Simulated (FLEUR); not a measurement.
# The density cutoff converged on zincblende GaN with one atom displaced (R3m, 2 atoms in the cell)

```yaml
crystal:
  lattice:
    - [0.00000, 2.24870, 2.24870]
    - [2.24870, 0.00000, 2.24870]
    - [2.24870, 2.24870, 0.00000]
  atoms:
    - { symbol: Ga, position: [0.00642, 0.00642, 0.00642] }
    - { symbol: N, position: [0.25000, 0.25000, 0.25000] }
```

Base method: PBE, all-electron FLAPW (FLEUR), scalar-relativistic valence run with FLEUR.

Base settings: Kmax = 4.7 1/bohr; GmaxXC = 14.1 1/bohr; xcFunctional = pbe; jspins = 1; l_soc = F; mode = hist; fermiSmearingEnergy = 0.00073499 Htr; mesh (inpgen div1-3) = 4 4 4; inpgen gamma flag = true; Gmax = 14.1 1/bohr.

**The density cutoff**

Moved along: GmaxXC.

The second cell is the first with its lattice scaled by 0.98.

The mesh stays at the base's, so the ladder's end is converged at best in this setting alone.

Only quantities that move along the ladder and can be compared are tabulated; the gap is left out on so coarse a mesh.

These are the values that this program gave, and no reference: the default basis lacks the next d shell.

```csv
Gmax,free energy less the last step's (meV/atom),energy of the compressed cell less the first (meV/atom)
9.4 1/bohr,-11.39,63.25
10.5 1/bohr,7.97,60.37
11.5 1/bohr,6.20,60.09
13.3 1/bohr,-1.80,60.66
14.1 1/bohr,-0.96,60.58
14.9 1/bohr,0.14,60.57
16.3 1/bohr,0.40,60.61
18.8 1/bohr,0.00,60.62
```

Coarsest Gmax that holds the energy of the compressed cell less the first within 0.2 meV/atom of the last step, with all finer ones: 13.3 1/bohr; the step before is off by 0.53 meV/atom.

Coarsest Gmax that holds the free energy within 2 meV/atom of the last step, with all finer ones: 13.3 1/bohr; the step before is off by 6.2 meV/atom.

The energy difference between the two cells stays within 1 meV/atom of the last step's from 10.5 1/bohr on, the total only from 14.1 1/bohr on: much of the error is common to both cells and cancels.

**The same density cutoff, on a ladder that ends higher**

Moved along: GmaxXC.

The mesh stays at the base's, so the ladder's end is converged at best in this setting alone.

Only quantities that move along the ladder and can be compared are tabulated; the gap is left out on so coarse a mesh.

These are the values that this program gave, and no reference: the default basis lacks the next d shell.

| Gmax | free energy less the last step's (meV/atom) |
|---|---|
| 10.3 1/bohr | 7.09 |
| 11.8 1/bohr | 1.51 |
| 14.1 1/bohr | -1.06 |
| 16.4 1/bohr | 0.29 |
| 21.2 1/bohr | 0.04 |
| 23.5 1/bohr | 0.00 |

Coarsest Gmax that holds the free energy within 0.5 meV/atom of the last step, with all finer ones: 16.4 1/bohr; the step before is off by 1.1 meV/atom.

On the base run: the starting cell has typed, rounded lattice constants, without a prior relaxation at this level. Its lattice was rescaled by up to half a per cent. One atom was moved a little off its site on purpose. Values depend on the basis (sphere radii, cutoffs, local orbitals), which need not be converged.
